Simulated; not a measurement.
An input (PBE/PAW, spin-orbit coupling left out):

Input:
```yaml
crystal:
  lattice:
    - [4.1778286515, 0, 0]
    - [0, 4.1778286515, 0]
    - [2.0889143258, -2.0889143258, 3.0446047753]
  atoms:
    - { symbol: Sr, position: [0, 0, 0] }
basis: { ecutwfc: 420, ecutrho_ratio: 4, xc_grid: 2, fft_grid_basis: typed }
kpoints: { mp_grid: { grid: [13, 13, 13] } }
hamiltonian:
  xc: pbe
  dispersion: none
  pseudopotentials: { kind: paw }
scf: { occupations: { method: fermi_dirac, width: 0.05 } }
relax: { f_tol: 0.005, max_steps: 50, cell: { stress_tol: 0.01, fix: [a, b, gamma] } }
output: { forces: true, stress: true }
checkpoint: { write: state.ck, write_every: 1000 }
```

Problem. Which symmetry and how many k-points will the program report, and about how many plane waves at Γ?

Solution. Space group I4/mmm (ITA 139) with 16 operations, k-points 196 of 2197, and 1007 plane waves at Γ.

The cells carry an imposed strain or load. No phonon test of stability was made. The cell was made from Sr in the fcc (Cu type) structure (space group Fm-3m, No. 225) by this change: biaxial strain −2.00 %, plane normal [001], relaxed out of plane.
